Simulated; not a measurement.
Consider the energy of the free W(110) sheet (cell A) over W (bcc, Im-3m). Reaction: 2 W (bcc) → cell A. A negative value means that the right-hand side lies lower. The value is per atom of the right-hand side.

Cell A: a sheet of composition W2 laid out as a (110) plane of W (bcc, Im-3m), 2 atoms, oblique cell of 3.18 × 2.76 Å (7.2 Å²), symmetry Cmme within 0.02 Å, 2.1 Å thick under 16 Å of vacuum, in-plane vectors held at the crystal's; planes from bottom to top: W × 2; all atoms within 0.5 Å of the crystal's sites, in a cell too small to show a reconstruction; a model cell; spin state with PBE: run without spin, k-point mesh 18×20×1.
```xyz
2
Lattice="3.1838 0.0000 0.0000 1.5919 2.2513 0.0000 0.0000 0.0000 18.2513" Properties=species:S:1:pos:R:3 pbc="T T T"
W      1.5919     0.0000     8.0894
W      0.0000     0.0000    10.1620
```

Reference: W (bcc, Im-3m), 1 atom in the cell, the relaxed perfect crystal repeated, atoms not moved again; spin state with PBE: run without spin, k-point mesh 18×20×20 on the run's own vectors.

Plane-wave PAW calculations with the program, its PAW set soft_1, cutoff 420 eV, 500 eV for r2SCAN. The structures are at rest with PBE, within the held lattices; other levels are single points on them. Neutral cells; Fermi-Dirac smearing of at most 0.10 eV in the solids, energies taken to zero width. The lattices are those relaxed with PBE or held as stated, so at other levels the solids can be strained, which adds to the spread. A dispersion term (D3(BJ), or D4 for r2SCAN) was computed beside these levels and is taken off wherever the name lacks it. No zero-point or thermal terms. Spin-orbit coupling is left out. Cell A has symmetry Cmme within 0.02 Å and got no random move, so less symmetric positions, which may lie lower, weren't tried.

### Question
Estimate the value that PBE returns for this input.

### Answer
1390 meV/atom, for 2 W (bcc) → cell A.

### Question
What do the other levels give, and how wide is the spread?

### Answer
| Level | value (meV/atom) | less PBE |
|---|---|---|
| r2SCAN | 1506 | 116 |

The levels shown span 116 meV/atom, from PBE (1390) to r2SCAN (1506).
